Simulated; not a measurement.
Starting structure for the (112) surface of diamond, unpaired: 0 pairs of surface atoms bonded, no caps (bottom of the slab: unlike the top, one pair of surface atoms bonded and H on every dangling bond, free).

```yaml
crystal:
  lattice:
    - [5.05093, 0.00000, 0.00000]
    - [0.00000, 6.18611, 0.00000]
    - [0.00000, 0.00000, 27.00000]
  atoms:
    - { symbol: C, position: [0.09351, 0.00000, 0.34505] }
    - { symbol: C, position: [0.40649, 0.00000, 0.34505] }
    - { symbol: C, position: [0.00000, 0.25000, 0.34505] }
    - { symbol: C, position: [0.50000, 0.25000, 0.34505] }
    - { symbol: C, position: [0.25000, 0.33333, 0.37205] }
    - { symbol: C, position: [0.75000, 0.33333, 0.37205] }
    - { symbol: C, position: [0.25000, 0.58333, 0.37205] }
    - { symbol: C, position: [0.75000, 0.58333, 0.37205] }
    - { symbol: C, position: [0.50000, 0.66667, 0.39905] }
    - { symbol: C, position: [0.00000, 0.66667, 0.39905] }
    - { symbol: C, position: [0.50000, 0.91667, 0.39905] }
    - { symbol: C, position: [0.00000, 0.91667, 0.39905] }
    - { symbol: C, position: [0.75000, 0.00000, 0.42605] }
    - { symbol: C, position: [0.25000, 0.00000, 0.42605] }
    - { symbol: C, position: [0.75000, 0.25000, 0.42605] }
    - { symbol: C, position: [0.25000, 0.25000, 0.42605] }
    - { symbol: C, position: [0.00000, 0.33333, 0.45305] }
    - { symbol: C, position: [0.50000, 0.33333, 0.45305] }
    - { symbol: C, position: [0.00000, 0.58333, 0.45305] }
    - { symbol: C, position: [0.50000, 0.58333, 0.45305] }
    - { symbol: C, position: [0.25000, 0.66667, 0.48005] }
    - { symbol: C, position: [0.75000, 0.66667, 0.48005] }
    - { symbol: C, position: [0.25000, 0.91667, 0.48005] }
    - { symbol: C, position: [0.75000, 0.91667, 0.48005] }
    - { symbol: C, position: [0.50000, 0.00000, 0.50705] }
    - { symbol: C, position: [0.00000, 0.00000, 0.50705] }
    - { symbol: C, position: [0.50000, 0.25000, 0.50705] }
    - { symbol: C, position: [0.00000, 0.25000, 0.50705] }
    - { symbol: C, position: [0.75000, 0.33333, 0.53406] }
    - { symbol: C, position: [0.25000, 0.33333, 0.53406] }
    - { symbol: C, position: [0.75000, 0.58333, 0.53406] }
    - { symbol: C, position: [0.25000, 0.58333, 0.53406] }
    - { symbol: C, position: [0.00000, 0.66667, 0.56106] }
    - { symbol: C, position: [0.50000, 0.66667, 0.56106] }
    - { symbol: C, position: [0.00000, 0.91667, 0.56106] }
    - { symbol: C, position: [0.50000, 0.91667, 0.56106] }
    - { symbol: C, position: [0.25000, 0.00000, 0.58806] }
    - { symbol: C, position: [0.75000, 0.00000, 0.58806] }
    - { symbol: C, position: [0.25000, 0.25000, 0.58806] }
    - { symbol: C, position: [0.75000, 0.25000, 0.58806] }
    - { symbol: C, position: [0.50000, 0.33333, 0.61506] }
    - { symbol: C, position: [0.00000, 0.33333, 0.61506] }
    - { symbol: C, position: [0.50000, 0.58333, 0.61506] }
    - { symbol: C, position: [0.00000, 0.58333, 0.61506] }
    - { symbol: C, position: [0.75000, 0.66667, 0.64206] }
    - { symbol: C, position: [0.25000, 0.66667, 0.64206] }
    - { symbol: C, position: [0.75000, 0.91667, 0.64206] }
    - { symbol: C, position: [0.25000, 0.91667, 0.64206] }
    - { symbol: C, position: [0.00000, 0.00000, 0.66907] }
    - { symbol: C, position: [0.50000, 0.00000, 0.66907] }
    - { symbol: C, position: [0.00000, 0.25000, 0.66907] }
    - { symbol: C, position: [0.50000, 0.25000, 0.66907] }
    - { symbol: C, position: [0.25000, 0.33333, 0.69607] }
    - { symbol: C, position: [0.75000, 0.33333, 0.69607] }
    - { symbol: C, position: [0.25000, 0.58333, 0.69607] }
    - { symbol: C, position: [0.75000, 0.58333, 0.69607] }
    - { symbol: H, position: [0.01914, 0.92974, 0.30854] }
    - { symbol: H, position: [0.48274, 0.92821, 0.30765] }
    - { symbol: H, position: [0.01180, 0.30760, 0.30434] }
    - { symbol: H, position: [0.49398, 0.30135, 0.30393] }
    - { symbol: H, position: [0.26045, 0.64857, 0.33058] }
    - { symbol: H, position: [0.75091, 0.63894, 0.33380] }
```

The numbers are results of PBE (plane waves to 420 eV, PAW), not measurements.

Slab: 62 atoms, 10.6 Å thick at the start with caps and adatoms (thin: gaps and levels are the slab's own); k 5x4x1, smearing 0.025 eV, dipole-corrected; 8 atoms held, the rest relaxed; no symmetry held; no spin (in PBE a spin-polarised start ends 0.61 eV a cell lower), no spin-orbit, no U. Held atoms (counted from 1): 25, 26, 27, 28, 29, 30, 31, 32.

Q: Which atoms move most when this structure relaxes, how far, and what energy is gained?

A: the energy falls by 6.69 eV; 1 C–C bonds formed; 1 C–C bonds broke. In PBE it lies 0.30 eV a 1x1 cell over the lowest computed structure of the same composition (unpaired: 0 pairs of surface atoms bonded, no caps, spin-polarised start). Moves over a fifth of the largest (Å, atoms counted from 1):

```tsv
atom	Δx	Δy	Δz
C52	0.00	-0.41	0.70
C55	0.51	-0.33	-0.21
C56	-0.51	-0.33	-0.21
H58	0.05	-0.08	0.23
H57	-0.06	-0.09	0.20
C41	0.00	0.07	-0.21
```

Path of the relaxation:

| step | E − E_final (eV) | largest force component (eV/Å) |
|---|---|---|
| 1 | 6.689 | 5.408 |
| 4 | 2.666 | 0.280 |
| 7 | 2.652 | 0.021 |
| 10 | 2.563 | 2.035 |
| 13 | 0.666 | 1.080 |
| 16 | 0.266 | 0.729 |
| 20 | 0.011 | 0.287 |
| 23 | 0.000 | 0.013 |
